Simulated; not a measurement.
## ZnInGaO4, response to strain

Base system: ZnInGaO4 (space group R3m, No. 160).

```
ZnInGaO4
1.0
    1.67799     0.96879     8.70467
   -1.67799     0.96879     8.70467
    0.00000    -1.93758     8.70467
In Ga Zn O
1 1 1 4
Cartesian
  0.00000   0.00000  26.03349
  0.00000   0.00000   5.56106
  0.00000   0.00000  20.40012
  0.00000   0.00000   3.56404
  0.00000   0.00000  22.95336
  0.00000   0.00000   7.54106
  0.00000   0.00000  18.40294
```

Cartesian axes are those of the cell as printed.

Strains are applied to the cell and any free atomic positions relax; under biaxial strain the out-of-plane vector relaxes too.

Level of theory: Kohn–Sham DFT with the PBE functional, run with PAW and 420 eV plane waves, spin-orbit coupling left out, earlier PAW set.

Notes on the quantities. energy relative to the base: free energy F.

| variant | volume per atom | energy relative to the base | space group |
|---|---|---|---|
| base | 12.13 Å³ | 0 meV/atom | R3m (No. 160) |
| biaxial strain −3.73 %, plane normal [001], relaxed out of plane | 11.62 Å³ | +30 meV/atom | R3m (No. 160) |
| biaxial strain −1.21 %, plane normal [001], relaxed out of plane | 11.97 Å³ | +2.9 meV/atom | R3m (No. 160) |
| biaxial strain −0.54 %, plane normal [001], relaxed out of plane | 12.06 Å³ | +0.6 meV/atom | R3m (No. 160) |
| biaxial strain +4.09 %, plane normal [001], relaxed out of plane | 12.62 Å³ | +27 meV/atom | R3m (No. 160) |
| isotropic strain −4.82 % | 10.46 Å³ | +146 meV/atom | R3m (No. 160) |
| isotropic strain +2.22 % | 12.95 Å³ | +24 meV/atom | R3m (No. 160) |
| uniaxial strain ε_yy = +1.02 % | 12.25 Å³ | +0.9 meV/atom | Cm (No. 8) |
| tensor shear ε_xz = +1.54 % | 12.13 Å³ | +2.1 meV/atom | P1 (No. 1) |

Whether these cells are dynamically stable was not tested.
